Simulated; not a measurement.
Worked example: self-consistent single point of P₂O₅ (Pnma, 28 atoms in the cell) in the unnamed code.

Method: r2SCAN, default PAW files made with PBE (plane waves; the unnamed code).

```xyz
28
Lattice="9.3657 0.0000 0.0000 0.0000 5.0126 0.0000 0.0000 0.0000 7.2855" Properties=species:S:1:pos:R:3 pbc="T T T"
O      8.0807     1.2532     2.5157
O      1.2850     3.7595     4.7698
O      3.3979     1.2532     1.1271
O      5.9678     3.7595     6.1585
O      7.3137     1.2532     7.2600
O      2.0520     3.7595     0.0255
O      2.6308     1.2532     3.6683
O      6.7349     3.7595     3.6173
P      6.9409     1.2532     1.5169
P      2.4248     3.7595     5.7687
P      2.2581     1.2532     2.1259
P      7.1076     3.7595     5.1596
O      5.9734     5.0086     1.5788
O      3.3922     2.5023     5.7068
O      1.2906     2.5103     2.0640
O      8.0751     0.0040     5.2216
O      3.3922     0.0040     5.7068
O      5.9734     2.5103     1.5788
O      8.0751     2.5023     5.2216
O      1.2906     5.0086     2.0640
P      8.4394     1.2532     6.1439
P      0.9263     3.7595     1.1416
P      3.7566     1.2532     4.7844
P      5.6091     3.7595     2.5011
O      0.4964     1.2532     6.6371
O      8.8693     3.7595     0.6484
O      5.1792     1.2532     4.2912
O      4.1865     3.7595     2.9944
```

Reference input (self-consistent single point, DFT, r2SCAN, plane waves, default PAW files made with PBE): basis.ecutwfc = 500 eV; kpoints.mp_grid.grid = 3 4 3; hamiltonian.xc = r2scan; hamiltonian.pseudopotentials = {kind: paw} (the program's default PAW files); scf.occupations.method = gaussian; scf.occupations.width = 0.1 eV. This run's input differs from it in these lines:

Unnamed-code input:
```diff
@@ -36,3 +36,3 @@
 basis:
-  ecutwfc: 500.0 eV
+  ecutwfc: 400.0 eV
 kpoints:
```

Log, with long lists cut:

```
SCF iter   1: F=—  HF=-17450.339999 eV  |F-HF|=—  |Δ(HF+E_count)|=         —  Δρ=1.01e-2  dr2=3.78e-1  dr2_τ=2.63e0  ethr=1.77e-3  ⟨swp⟩=7.4  Hψ=7092  notcnv=0  defer=69
all-band conjugate gradients solve this SCF's bands
preconditioner: auto → Resta (q_TF=auto, 2.404 Å⁻¹)
SCF iter   2: F=—  HF=-17450.841901 eV  |F-HF|=—  |Δ(HF+E_count)|=   5.02e-1  Δρ=5.87e-3  dr2=7.85e-2  dr2_τ=9.29e-3  ethr=2.36e-4  ⟨swp⟩=2.0  Hψ=2462  notcnv=0  defer=272
   [... lines left out ...]
SCF iter   7: F=—  HF=-17450.825492 eV  |F-HF|=—  |Δ(HF+E_count)|=   4.83e-7  Δρ=2.30e-5  dr2=1.48e-6  dr2_τ=2.19e-7  ethr=5.61e-9  ⟨swp⟩=3.0  Hψ=2000  notcnv=0  defer=272
SCF iter   8: F=—  HF=-17450.825492 eV  |F-HF|=—  |Δ(HF+E_count)|=   1.60e-7  Δρ=5.78e-6  dr2=1.07e-7  dr2_τ=1.25e-8  ethr=9.24e-10  ⟨swp⟩=2.6  Hψ=1864  notcnv=0  defer=272
SCF iter   9: F=-17450.825492 eV  HF=-17450.825492 eV  |F-HF|=9.60e-10  |Δ(HF+E_count)|=   3.55e-8  Δρ=2.06e-6  dr2=1.20e-8  dr2_τ=2.18e-9  ethr=6.25e-11  ⟨swp⟩=15.5  Hψ=7478  notcnv=0
SCF 1 converged in 9 iterations: F = -17450.825492 eV  dr2 = 1.20e-8
Free energy (F): -17450.825492 eV
Internal energy: -17450.825492 eV  (E = F + TS)
E sigma→0 (E₀):  -17450.825492 eV
Fermi energy:    5.309248 eV
--- Forces (eV/Å), atoms counted from 1 ---
  atom   1  O     -3.03379866    -0.00000000    -2.58216914
  atom   2  O      3.03379866     0.00000000     2.58216914
  atom   3  O     -3.03379866     0.00000000     2.58216914
  atom   4  O      3.03379866    -0.00000000    -2.58216914
  atom   5  O     -0.19563863    -0.00000000    -0.20143347
   [... 19 lines left out ...]
  atom  25  O     -2.75991045    -0.00000000    -1.20535615
  atom  26  O      2.75991045     0.00000000     1.20535615
  atom  27  O     -2.75991045     0.00000000     1.20535615
  atom  28  O      2.75991045    -0.00000000    -1.20535615
--- Stress (GPa, compression-positive) ---
      -15.913904      -0.000000       0.000000
       -0.000000      -7.653037       0.000000
        0.000000       0.000000     -10.741716
  P = ⅓ Tr σ = -11.4362 GPa (-114.362 kbar)
  The stress holds the Pulay correction. Without it, at fixed plane waves, as pw.x and ABINIT print it: P = -12.5777 GPa
```

The run converged in 9 iterations. Against the reference run the free energy goes up by 7.3 meV/atom, the pressure moves little (-11.42 to -11.44 GPa), the largest force stays at 4.048 eV/Å and the gap on the mesh stays at 5.067 eV.

The starting cell comes from a database of published, mostly measured structures (it also holds non-ambient and calculated ones), without a prior relaxation at this level. Its lattice was rescaled by a random factor within 2.5 % of one. Forces in this geometry exceed 1 eV/Å. The unnamed code's pressure includes its estimate of the finite-basis (Pulay) stress. Without the estimate this run gives -12.58 GPa. The cutoff lies below the one recommended for these files.

Cost on one core of a shared machine: roughly 40 s.
